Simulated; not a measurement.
CO on the 1x1 (0001) surface of hexagonal WC (cut with top plane W), one in a 2x2 cell: adsorption energies (eV for each) against CO(g) (plane waves, PAW). Structures relaxed with PBE; the other functionals are single points on them, with slab and gas at the same level. No dispersion, zero-point or thermal terms. Rows are starts at which the adsorbate stayed; left out, since it moved away, changed or didn't bind there, or the run didn't converge: bridge W-W (span 2.9 Å).

Model: 30-atom slab, 8.4 Å thick at the start under the adsorbate (thin: gaps and levels are the slab's own), 6x6x1 mesh, Fermi-Dirac 0.1 eV, dipole correction, 12 atoms held, the rest relaxed; each run with such symmetry as its start has; no spin, no spin-orbit, no U, no dispersion correction.

```
site                     PBE   RPBE  r2SCAN
---------------------  -----  -----  ------
top W                  -1.78  -1.51     [?]
over C at depth 1.4 Å  -1.55  -1.17     [?]
hollow W-W-W           -1.32  -0.96     [?]
```

**Question.** What belongs in the gaps?

**Answer.** 
- top W, r2SCAN: -1.84
- over C at depth 1.4 Å, r2SCAN: -1.59
- hollow W-W-W, r2SCAN: -1.32

RPBE moves the energies by 0.34 eV on average against PBE and puts 'top W' lowest, as PBE does. r2SCAN moves the energies by -0.04 eV on average against PBE and puts 'top W' lowest, as PBE does.

The program is a code for electronic structure.
